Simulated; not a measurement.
Start of a relaxation of zinc blende MgTe, (110) cell, strained to InSb (MgTe held in this type, which need not be the stable form; held in plane at the lattice of InSb) (the substrate's cell is 0.3 % off cubic on its mesh, so the two in-plane strains differ):…

```yaml
crystal:
  lattice:
    - [4.69647, 0.00000, 0.00000]
    - [0.00000, 6.62475, 0.00000]
    - [0.00000, 0.00000, 4.55196]
  atoms:
    - { symbol: Mg, position: [0.00000, 0.00000, 0.00000] }
    - { symbol: Te, position: [0.50000, 0.25000, 0.00000] }
    - { symbol: Mg, position: [0.50000, 0.50000, 0.50000] }
    - { symbol: Te, position: [0.00000, 0.75000, 0.50000] }
```

These are PBE (plane waves to 420 eV, PAW) values and carry that method's errors. No spin–orbit coupling. Its k-point mesh 7×5×7, Fermi–Dirac width 0.01 eV.

Held fixed: cell quantities a, b, angles; free forces relaxed under 0.01 eV/Å.

Q: What does it relax into, and how much energy is released?

A: The energy falls by 0.005 eV, and the end has space group Imm2, which the start had and the run cannot lower.

```yaml
crystal:
  lattice:
    - [4.69647, 0.00000, 0.00000]
    - [0.00000, 6.62475, 0.00000]
    - [0.00000, 0.00000, 4.53108]
  atoms:
    - { symbol: Mg, position: [0.00000, 0.00298, 0.00000] }
    - { symbol: Te, position: [0.50000, 0.24702, 0.00000] }
    - { symbol: Mg, position: [0.50000, 0.50298, 0.50000] }
    - { symbol: Te, position: [0.00000, 0.74702, 0.50000] }
```
